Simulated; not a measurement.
The parent structure is CrCuO2 (space group R-3m, No. 166; a = 3.0127 Å, c = 17.1117 Å (hexagonal axes); ferromagnetic).

(Cell as relaxed with PBE.)

Levels (PAW): PBE (420 eV, no SOC); PBEsol (420 eV, no spin-orbit coupling).

Each level relaxes its own structure.

```csv
base,PBE,PBEsol
volume per atom,11.21 Å³,10.73 Å³
lattice parameter a,3.013 Å,2.964 Å
band gap,1.08 eV,0.92 eV
largest site moment,2.42 μB,2.38 μB
```

Perturbation: every Cr is replaced by W, then cell and atoms are relaxed.

```json
[
 {"quantity": "c/a ratio", "PBE": "7.045", "PBEsol": "[?]"},
 {"quantity": "shortest interatomic distance", "PBE": "1.900 Å", "PBEsol": "[?]"},
 {"quantity": "band gap", "PBE": "zero", "PBEsol": "[?]"}
]
```

Question: Predict the PBEsol column.

Answer: 
- c/a ratio, PBEsol: 7.048
- shortest interatomic distance, PBEsol: 1.866 Å
- band gap, PBEsol: zero

PBE's c/a ratio lies 0.003 below PBEsol's; PBE's shortest interatomic distance lies 0.034 Å above PBEsol's (1.8 %); the two agree on the band gap. Neither level is exact; PBEsol is the comparison here, not a measurement.

Stability against distortions was not tested. As relaxed here, CuWO2 is a hypothetical phase, not in the database extracts checked. No Hubbard U is applied and the magnetic state is the run's own (CuWO2 not spin-polarised; CrCuO2 ferromagnetic); small cells can't hold the antiferromagnetic order that many such compounds have, so gaps and moments can be off. A gap here joins edges of opposite spin (a spin-flip gap). Spin-polarised in the final run: PBE base and PBEsol base; the other runs are not. An odd electron count without spin: CuWO2. CuWO2 keeps the parent's R-3m symmetry and coordination (two O around Cu, six around W), but its cell shrinks markedly in the plane and stretches along c.
